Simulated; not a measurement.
# fcc Al (1 1 1) on polar orthorhombic Hf0.5Zr0.5O2, ordered (1 1 0), 2 La on Hf/Zr sites of the substrate and one O taken out at each interface (film strained to the substrate, faces as cut)

A periodic stack without vacuum, fcc Al (1 1 1) on polar orthorhombic Hf0.5Zr0.5O2, ordered (1 1 0), 2 La on Hf/Zr sites of the substrate and one O taken out at each interface (film strained to the substrate, faces as cut): substrate slab La4Zr14O62Hf14, film Al40, surface cells [[0, 2], [-1, 0]] and [[0, -5], [2, -1]], film strained by +2.8 and +3.3 %, faces O/HfO and Al/Al as cut (like faces can put a slab off its formula).

The start was prepared with a machine-learned potential, and the result is one local minimum, with the in-plane cell held and forces under 0.04 eV/Å; the film can end far from its bulk form.

Level of theory: PBE (plane waves to 420 eV, PAW). Scalar-relativistic, without spin–orbit coupling; the runs are not spin-polarised; PBE gaps are too small against experiment. Its k-point mesh 2×5×1, Fermi–Dirac width 0.05 eV.

| Quantity | Result |
|---|---|
| interface area | 75.2 Å² |
| period | 26.06 Å |
| gaps between the outermost planes at the two interfaces | 1.41 and -0.34 Å |
| Al–La contacts across the interfaces within 1.22 times the sum of covalent radii | 17, mean 3.53 Å |
| Al–O contacts across the interfaces within 1.22 times the sum of covalent radii | 8, mean 1.86 Å |
| Al–Hf contacts across the interfaces within 1.22 times the sum of covalent radii | 6, mean 3.22 Å |
| Al–Zr contacts across the interfaces within 1.22 times the sum of covalent radii | 3, mean 3.46 Å |

```
CELL_PARAMETERS angstrom
     14.69989    -0.00020    -0.06085
     -0.01025     5.11454    -0.03107
      0.50789    -1.00853    26.06750
ATOMIC_POSITIONS crystal
  La 0.65414 0.17283 0.07136
  La 0.13666 0.20791 0.07813
  Zr 0.90643 0.20596 0.09765
  Zr 0.41295 0.21704 0.09073
  O  0.30968 0.07476 0.03708
  O  0.18811 0.32901 0.15667
  O  0.68924 0.34067 0.15307
  O  0.86721 0.46761 0.16098
  O  0.36930 0.46620 0.15547
  O  0.00823 0.46478 0.09686
  O  0.51843 0.45809 0.09528
  Hf 0.99067 0.71962 0.16102
  Hf 0.49287 0.72088 0.15519
  Hf 0.24939 0.70260 0.16778
  Hf 0.74750 0.71380 0.16425
  O  0.72542 0.79923 0.09380
  O  0.22378 0.70155 0.09059
  O  0.82297 0.22205 0.03818
  O  0.37459 0.51994 0.01699
  O  0.87248 0.96199 0.15647
  O  0.36929 0.96378 0.14896
  O  0.01110 0.95685 0.09652
  O  0.50980 0.95522 0.08926
  Zr 0.87586 0.22668 0.22682
  Zr 0.37800 0.22537 0.22176
  Zr 0.13504 0.22396 0.22787
  Zr 0.63676 0.22907 0.22451
  O  0.01432 0.36112 0.20406
  O  0.51424 0.36721 0.20214
  O  0.41285 0.38028 0.29163
  O  0.91397 0.39359 0.29667
  O  0.10245 0.49896 0.30020
  O  0.60330 0.49956 0.29833
  O  0.25271 0.48369 0.23922
  O  0.75269 0.47570 0.24226
  Hf 0.22899 0.74924 0.30231
  Hf 0.72879 0.75387 0.30239
  Hf 0.48632 0.74264 0.30224
  Hf 0.98678 0.75140 0.30917
  O  0.95671 0.87709 0.23895
  O  0.45118 0.87240 0.23349
  O  0.11854 0.85214 0.18262
  O  0.61499 0.85985 0.18252
  O  0.11376 0.99237 0.29462
  O  0.61395 0.99524 0.29107
  O  0.26265 0.97707 0.23461
  O  0.76189 0.97425 0.23433
  Zr 0.11343 0.26345 0.36529
  Zr 0.61353 0.26272 0.36174
  Zr 0.36836 0.25094 0.36716
  Zr 0.87158 0.26538 0.37054
  O  0.24981 0.40943 0.34589
  O  0.74787 0.42242 0.35216
  O  0.61399 0.48441 0.43328
  O  0.14605 0.42675 0.43473
  O  0.34311 0.53543 0.43775
  O  0.84335 0.53263 0.44221
  O  0.48104 0.50451 0.37438
  O  0.98760 0.51445 0.38260
  Hf 0.47707 0.77062 0.43466
  Hf 0.96629 0.78285 0.44741
  Hf 0.72183 0.77296 0.44894
  Hf 0.22365 0.76528 0.44741
  O  0.19969 0.92663 0.37928
  O  0.69126 0.92707 0.37891
  O  0.35420 0.88812 0.32569
  O  0.85264 0.90504 0.32660
  O  0.37316 0.04405 0.43930
  O  0.84735 0.02485 0.43537
  O  0.50285 0.00224 0.36862
  O  0.99959 0.01068 0.37623
  Zr 0.35348 0.31351 0.50704
  Zr 0.84950 0.28117 0.50613
  Zr 0.58255 0.32226 0.50750
  Zr 0.10844 0.27580 0.51505
  O  0.47280 0.56972 0.50177
  O  0.98733 0.46904 0.49926
  O  0.84392 0.50212 0.57431
  O  0.33928 0.52089 0.58438
  O  0.59924 0.54276 0.57660
  O  0.10622 0.52262 0.58494
  O  0.71663 0.47229 0.50737
  O  0.22436 0.52276 0.51480
  Hf 0.72489 0.70231 0.57919
  Hf 0.20926 0.77443 0.57995
  La 0.97629 0.76513 0.59401
  La 0.47185 0.80417 0.59884
  O  0.46277 0.12270 0.53801
  O  0.93549 0.98068 0.52013
  O  0.59121 0.96857 0.46642
  O  0.09390 0.92798 0.46727
  O  0.10616 0.02663 0.57484
  O  0.74516 0.96845 0.52250
  O  0.25450 0.01191 0.51596
  Al 0.80132 0.63091 0.69189
  Al 0.61544 0.61829 0.68707
  Al 0.32827 0.43442 0.65281
  Al 0.17224 0.56232 0.70575
  Al 0.98470 0.61625 0.71518
  Al 0.88958 0.12903 0.69920
  Al 0.69275 0.10554 0.66747
  Al 0.48548 0.23918 0.69251
  Al 0.28360 0.96812 0.68508
  Al 0.08987 0.07914 0.70612
  Al 0.98374 0.27313 0.78992
  Al 0.77696 0.33729 0.77861
  Al 0.58553 0.36201 0.77754
  Al 0.38080 0.27922 0.78193
  Al 0.19285 0.27350 0.79312
  Al 0.08908 0.79544 0.79676
  Al 0.86121 0.83670 0.78944
  Al 0.67928 0.88179 0.76880
  Al 0.43597 0.74122 0.72488
  Al 0.28726 0.78593 0.79074
  Al 0.18733 0.97438 0.88371
  Al 0.96109 0.98149 0.87512
  Al 0.75213 0.09176 0.88069
  Al 0.51036 0.88029 0.81829
  Al 0.37756 0.95675 0.89499
  Al 0.29388 0.46589 0.88093
  Al 0.07891 0.45634 0.87461
  Al 0.87384 0.49241 0.86882
  Al 0.67711 0.60336 0.85866
  Al 0.48926 0.39267 0.86802
  Al 0.29821 0.24313 0.97554
  Al 0.15750 0.62210 0.96113
  Al 0.96479 0.66061 0.95924
  Al 0.77525 0.70387 0.94967
  Al 0.61685 0.43465 0.95011
  Al 0.44633 0.61630 0.96195
  Al 0.27603 0.73411 0.03012
  Al 0.05356 0.15003 0.95863
  Al 0.85720 0.19974 0.97133
  Al 0.57032 0.94768 0.91981
```
